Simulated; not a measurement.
The starting structures come from a database of crystals and need not be the phases stable at ambient conditions.

## Evanescent states of Te2W (P6_3/mmc, 6 atoms a cell, 24.3 Å³ an atom) along the normal of (001)

Method: PBEsol (plane waves, PAW).

The gap is the functional's own. No spin-orbit coupling. Mid-gap values are those at the computed energy nearest the middle.

Energies count from the valence-band top; κ is the least over a 12×12 mesh across the current. The conduction edge on this mesh lies at 0.754 eV, so κ in the last row, just below it, depends strongly on the mesh.

| E (eV) | κ (1/Å) | where |
|---|---|---|
| 0.03 | 0.058 | off Γ |
| 0.09 | 0.095 | off Γ |
| 0.15 | 0.115 | off Γ |
| 0.21 | 0.129 | off Γ |
| 0.27 | 0.138 | off Γ |
| 0.33 | 0.143 | off Γ |
| 0.39 | 0.146 | off Γ |
| 0.45 | 0.147 | off Γ |
| 0.51 | 0.140 | off Γ |
| 0.57 | 0.127 | off Γ |
| 0.63 | 0.107 | off Γ |
| 0.69 | 0.078 | off Γ |
| 0.75 | 0.019 | off Γ |
